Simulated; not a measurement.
Defect migration in 4H silicon carbide: interstitial Ga, charge state +3. The step: one Ga atom jumps by itself; the atom moves 2.36 Å along (0.00, 0.00, 0.23) of the unit cell; the moving atom starts with neighbours 4 C at 1.93; 6 Si at 2.40 Å and ends with 3 C at 1.97, 3 C at 2.49; 3 Si at 2.30, 3 Si at 2.46 Å. DFT values are from the program (plane-wave PAW, 420 eV unless said) in a cell of 72 host sites, spin-restricted, static, with no finite-size correction. The charge state is imposed; whether it is stable for some Fermi level was not computed. Sites that were not tried may lie lower. For the PBE band: the check of the saddle point's order was inconclusive, and it lies on a symmetry element of the cell, where a band can be held.

```csv
Level,Forward barrier (eV),Cost of the band or of the saddle's single point
"CHGNet universal potential (has no charge state), its own band",1.67,-
"PBE, a 2×2×2 k-point mesh shifted by half a step along c, band relaxed",2.36,very roughly 70 core-minutes
"r2SCAN at 500 eV, a 2×2×2 k-point mesh shifted by half a step along c, same geometries",?,very roughly 3.0 core-minutes
```

Question: Some entries are withheld; supply them.

Answer: 
- r2SCAN at 500 eV, a 2×2×2 k-point mesh shifted by half a step along c, same geometries, Forward barrier (eV): 2.50

The program is an electronic-structure code.
